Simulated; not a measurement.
A structure of (PbSe)14/(KCl)4 rock salt (001) superlattice on PbSe off equilibrium:

```
CELL_PARAMETERS angstrom
      4.39734     0.00000     0.00000
      0.00000     4.39734     0.00000
      0.00000     0.00000    56.50957
ATOMIC_POSITIONS crystal
  Pb 0.00000 0.00000 0.00000
  Se 0.50000 0.50000 0.00000
  Pb 0.50000 0.50000 0.05499
  Se 0.00000 0.00000 0.05499
  Pb 0.00000 0.00000 0.10997
  Se 0.50000 0.50000 0.10997
  Pb 0.50000 0.50000 0.16496
  Se 0.00000 0.00000 0.16496
  Pb 0.00000 0.00000 0.21995
  Se 0.50000 0.50000 0.21995
  Pb 0.50000 0.50000 0.27493
  Se 0.00000 0.00000 0.27493
  Pb 0.00000 0.00000 0.32992
  Se 0.50000 0.50000 0.32992
  Pb 0.50000 0.50000 0.38491
  Se 0.00000 0.00000 0.38491
  Pb 0.00000 0.00000 0.43990
  Se 0.50000 0.50000 0.43990
  Pb 0.50000 0.50000 0.49488
  Se 0.00000 0.00000 0.49488
  Pb 0.00000 0.00000 0.54987
  Se 0.50000 0.50000 0.54987
  Pb 0.50000 0.50000 0.60486
  Se 0.00000 0.00000 0.60486
  Pb 0.00000 0.00000 0.65984
  Se 0.50000 0.50000 0.65984
  Pb 0.50000 0.50000 0.71483
  Se 0.00000 0.00000 0.71483
  K  0.00000 0.00000 0.77110
  Cl 0.50000 0.50000 0.77110
  K  0.50000 0.50000 0.82864
  Cl 0.00000 0.00000 0.82864
  K  0.00000 0.00000 0.88619
  Cl 0.50000 0.50000 0.88619
  K  0.50000 0.50000 0.94373
  Cl 0.00000 0.00000 0.94373
```

These are PBE (plane waves to 420 eV, PAW) values and carry that method's errors. Scalar-relativistic, without spin–orbit coupling. Its k-point mesh 7×7×1, Fermi–Dirac width 0.01 eV.

Task: What forces act on the atoms (eV/Å, in the order given), and what is the pressure?

Result: 
```json
[
 {"atom": "Pb1", "Fx": "0.000", "Fy": "0.000", "Fz": "0.265"},
 {"atom": "Se2", "Fx": "0.000", "Fy": "0.000", "Fz": "0.223"},
 {"atom": "Pb3", "Fx": "0.000", "Fy": "0.000", "Fz": "-0.147"},
 {"atom": "Se4", "Fx": "0.000", "Fy": "0.000", "Fz": "-0.179"},
 {"atom": "Pb5", "Fx": "0.000", "Fy": "0.000", "Fz": "0.039"},
 {"atom": "Se6", "Fx": "0.000", "Fy": "0.000", "Fz": "0.038"},
 {"atom": "Pb7", "Fx": "0.000", "Fy": "0.000", "Fz": "-0.009"},
 {"atom": "Se8", "Fx": "0.000", "Fy": "0.000", "Fz": "-0.010"},
 {"atom": "Pb9", "Fx": "0.000", "Fy": "0.000", "Fz": "0.003"},
 {"atom": "Se10", "Fx": "0.000", "Fy": "0.000", "Fz": "0.001"},
 {"atom": "Pb11", "Fx": "0.000", "Fy": "0.000", "Fz": "0.000"},
 {"atom": "Se12", "Fx": "0.000", "Fy": "0.000", "Fz": "-0.001"},
 {"atom": "Pb13", "Fx": "0.000", "Fy": "0.000", "Fz": "0.000"},
 {"atom": "Se14", "Fx": "0.000", "Fy": "0.000", "Fz": "0.000"},
 {"atom": "Pb15", "Fx": "0.000", "Fy": "0.000", "Fz": "0.000"},
 {"atom": "Se16", "Fx": "0.000", "Fy": "0.000", "Fz": "0.000"},
 {"atom": "Pb17", "Fx": "0.000", "Fy": "0.000", "Fz": "0.000"},
 {"atom": "Se18", "Fx": "0.000", "Fy": "0.000", "Fz": "0.001"},
 {"atom": "Pb19", "Fx": "0.000", "Fy": "0.000", "Fz": "-0.003"},
 {"atom": "Se20", "Fx": "0.000", "Fy": "0.000", "Fz": "-0.001"},
 {"atom": "Pb21", "Fx": "0.000", "Fy": "0.000", "Fz": "0.009"},
 {"atom": "Se22", "Fx": "0.000", "Fy": "0.000", "Fz": "0.010"},
 {"atom": "Pb23", "Fx": "0.000", "Fy": "0.000", "Fz": "-0.039"},
 {"atom": "Se24", "Fx": "0.000", "Fy": "0.000", "Fz": "-0.038"},
 {"atom": "Pb25", "Fx": "0.000", "Fy": "0.000", "Fz": "0.147"},
 {"atom": "Se26", "Fx": "0.000", "Fy": "0.000", "Fz": "0.179"},
 {"atom": "Pb27", "Fx": "0.000", "Fy": "0.000", "Fz": "-0.265"},
 {"atom": "Se28", "Fx": "0.000", "Fy": "0.000", "Fz": "-0.223"},
 {"atom": "K29", "Fx": "0.000", "Fy": "0.000", "Fz": "0.181"},
 {"atom": "Cl30", "Fx": "0.000", "Fy": "0.000", "Fz": "0.064"},
 {"atom": "K31", "Fx": "0.000", "Fy": "0.000", "Fz": "0.012"},
 {"atom": "Cl32", "Fx": "0.000", "Fy": "0.000", "Fz": "0.013"},
 {"atom": "K33", "Fx": "0.000", "Fy": "0.000", "Fz": "-0.012"},
 {"atom": "Cl34", "Fx": "0.000", "Fy": "0.000", "Fz": "-0.013"},
 {"atom": "K35", "Fx": "0.000", "Fy": "0.000", "Fz": "-0.181"},
 {"atom": "Cl36", "Fx": "0.000", "Fy": "0.000", "Fz": "-0.064"}
]
```

Pressure: 0.15 GPa.
